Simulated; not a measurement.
Take KNbO₃ (space group P4mm, No. 99; a = 3.9753 Å, c = 4.1075 Å) as the base.

Level of theory: Kohn–Sham DFT with the r2SCAN functional, run with PAW and 500 eV plane waves, without spin-orbit coupling.

For the base:

The band gap is 2.00 eV. The pressure is 0.00 GPa.

Modification: the cell is scaled by 0.9828 in all directions; the atoms relax in the strained cell.

Question: Predict the new energy relative to the base.

Answer: The energy rises by 18 meV/atom.

Question: What happens to the band gap?

Answer: The band gap goes up by 0.11 eV to 2.11 eV.

Question: What does the calculation give for the largest internal atomic displacement after the change?

Answer: The largest internal atomic displacement amounts to 0.032 Å.

Question: Estimate the effect on the pressure.

Answer: The pressure (mean of the normal stresses, compression positive) goes from zero to 9.26 GPa.

Stability against distortions was not tested. This is not the structure that KNbO3 has at room temperature and ambient pressure.
